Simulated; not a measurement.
A geometry from early in the relaxation of the (100) surface of silicon, from a spin-polarised start, p(2x1) symmetric dimers (bottom of the slab: monofluoride dimers).

```xyz
18
Lattice="7.7357 0.0000 0.0000 0.0000 3.8679 0.0000 0.0000 0.0000 27.5000" Properties=species:S:1:pos:R:3 pbc="T T T"
Si     2.6398     0.0000    10.0249
Si     5.1026     0.0000    10.0223
Si     1.9339     1.9339    11.1991
Si     5.8018     1.9339    11.1991
Si     0.0000     1.9339    12.5666
Si     3.8679     1.9339    12.5666
Si    -0.0253     0.0000    13.9335
Si     3.8906     0.0000    13.9400
Si     1.9343     0.0000    15.2384
Si     5.7969     0.0000    15.3699
Si     1.9236     1.9339    16.5756
Si     5.8079     1.9339    16.7724
Si     0.0692     1.9339    18.0480
Si     3.7945     1.9339    18.0284
Si     0.7703     0.0000    19.1186
Si     3.0951     0.0000    19.1033
F      2.1725     0.0000     8.4589
F      5.5832     0.0000     8.4613
```

Set-up: 18 atoms, 11.0 Å thick at the start with caps and adatoms (thin: gaps and levels are the slab's own); mesh 4x7x1; 0.025 eV smearing; dipole correction on; one frame; held to the start's symmetry, so lower structures may exist; spin-polarised from one start with parallel moments (other orders not tried), no spin-orbit, no U.

Which of the free atoms feel forces over three tenths of the largest in PBE, and what are they? Held atoms (counted from 1): 3, 4, 5, 6.



| atom | Fx (eV/Å) | Fy | Fz |
|---|---|---|---|
| Si1 | 0.00 | 0.00 | -0.46 |
| F17 | 0.05 | 0.00 | 0.43 |
| Si2 | 0.07 | 0.00 | -0.39 |
| F18 | -0.10 | 0.00 | 0.38 |
